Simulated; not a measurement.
The reference is BaZrO3 in the cubic perovskite structure (space group Pm-3m, No. 221; a = 4.227 Å). Axes: x, y, z lie along the cube axes.

Calculations: PBE (PAW; 420 eV plane waves; without spin-orbit coupling).

For the base:

The band gap is 3.18 eV and the smallest direct gap is 3.40 eV.

It is then changed as follows: uniaxial strain ε_zz = +1.20 %, all other strain components held at zero; the atoms relax in the strained cell.

Problem. Estimate the effect on the band gap, energy relative to the base and smallest direct gap.

Solution. The band gap shrinks by 0.06 eV (3.18 eV → 3.12 eV); the energy rises by 1.8 meV/atom; the smallest direct gap falls by 0.039 eV to 3.37 eV.

No phonon test of stability was made.
